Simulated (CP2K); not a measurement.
Input and output of a self-consistent single point for Rb3Cd (Fm-3m, 4 atoms in the cell) (CP2K).

Level of theory: CP2K with LDA (Pade form), GPW, DZVP-MOLOPT-SR-GTH basis, GTH-PADE potentials (GTH_POTENTIALS).

The change in words: lattice scaled by 1.03; CUTOFF: 500 Ry → 300 Ry. Reference geometry:
```yaml
crystal:
  lattice:
    - [7.07249, 0.00000, 0.00000]
    - [3.53625, 6.12495, 0.00000]
    - [3.53625, 2.04165, 5.77466]
  atoms:
    - { symbol: Rb, position: [0.25000, 0.25000, 0.25000] }
    - { symbol: Rb, position: [0.75000, 0.75000, 0.75000] }
    - { symbol: Rb, position: [0.50000, 0.50000, 0.50000] }
    - { symbol: Cd, position: [0.00000, 0.00000, 0.00000] }
```

Reference input (self-consistent single point, DFT LDA (Pade form), GPW, DZVP-MOLOPT-SR-GTH basis, GTH-PADE potentials (GTH_POTENTIALS)): CUTOFF = 500 Ry; REL_CUTOFF = 40 Ry; SMEAR/METHOD = FERMI_DIRAC; ELECTRONIC_TEMPERATURE = 1578.21 K; KPOINTS/SCHEME = MONKHORST-PACK 4 4 4; XC_FUNCTIONAL = PADE; Rb/BASIS_SET = DZVP-MOLOPT-SR-GTH; Rb/POTENTIAL = GTH-PADE-q9; Cd/BASIS_SET = DZVP-MOLOPT-SR-GTH; Cd/POTENTIAL = GTH-PADE-q12; METHOD = GPW; EPS_DEFAULT = 1e-11. This run's input differs from it in these lines:

```diff
@@ -16,3 +16,3 @@
     &MGRID
-      CUTOFF 500
+      CUTOFF 300
       REL_CUTOFF 40
@@ -63,4 +63,4 @@
     &CELL
-      ABC 7.07248900 7.07248913 7.07248926
-      ALPHA_BETA_GAMMA 59.99999521 59.99999655 59.99999592
+      ABC 7.28466400 7.28466393 7.28466369
+      ALPHA_BETA_GAMMA 60.00000133 59.99999860 59.99999968
       PERIODIC XYZ
```

Output, abridged:

```
 SCF WAVEFUNCTION OPTIMIZATION

  Step     Update method      Time    Convergence         Total energy    Change
     1 NoMix/Diag. 0.30E+00      -     0.56946194      -118.4797806095 -1.18E+02
     2 Broy./Diag. 0.30E+00      -     0.00832744      -118.9563379833 -4.77E-01
     3 Broy./Diag. 0.30E+00      -     0.02329160      -118.5538909858  4.02E-01
     4 Broy./Diag. 0.30E+00      -     0.02026412      -118.3640045227  1.90E-01
     5 Broy./Diag. 0.30E+00      -     0.00773765      -118.3729117986 -8.91E-03
     6 Broy./Diag. 0.30E+00      -     0.00378786      -118.3940915836 -2.12E-02
   [... 5 lines left out ...]
    12 Broy./Diag. 0.30E+00      -     0.00000481      -118.3970222017 -5.62E-05
    13 Broy./Diag. 0.30E+00      -     0.00000049      -118.3970203136  1.89E-06
    14 Broy./Diag. 0.30E+00      -     0.00000067      -118.3970151372  5.18E-06
    15 Broy./Diag. 0.30E+00      -     0.00000006      -118.3970148462  2.91E-07
  *** SCF run converged in    15 steps ***

  Overlap energy of the core charge distribution:               0.00000000000000
  Self energy of the core charge distribution:               -213.75353405619168
  Core Hamiltonian energy:                                     54.34231680966787
  Hartree energy:                                              58.31727076106501
  Exchange-correlation energy:                                -17.29685601351765
  Electronic entropic energy:                                  -0.00621234690848
  Fermi energy:                                                 0.06572590394484

  Total energy:                                              -118.39701484619232
  Total energy (extrapolated to T->0):                       -118.39390867273808

   [... lines left out ...]

 STRESS| Analytical stress tensor [bar]
 STRESS|                        x                   y                   z
 STRESS|      x       -8.88539328156E+03  -9.39062616077E+01  -6.64016631982E+01
 STRESS|      y       -9.39062616077E+01  -8.77697041487E+03  -3.83414054451E+01
 STRESS|      z       -6.64016631982E+01  -3.83414054451E+01  -8.74984896056E+03
 STRESS| 1/3 Trace                                            -8.80407088566E+03
```

The run converged in 15 iterations. Against the reference run the free energy goes up by 30.0 meV/atom, the pressure goes from -0.76 to -0.88 GPa and the largest force stays at 0.004 eV/Å. By symmetry all forces in this crystal are zero: what remains, like the off-diagonal stress, is an artefact of the even 4 4 4 Monkhorst-Pack mesh, which breaks the cubic symmetry in the primitive cell.

The starting cell comes from a database of computed structures (which also holds hypothetical and non-ambient phases and stackings), without a prior relaxation at this level. For this run, on top of that: lattice scaled by 1.03. Values carry the incompleteness of an atom-centred basis.
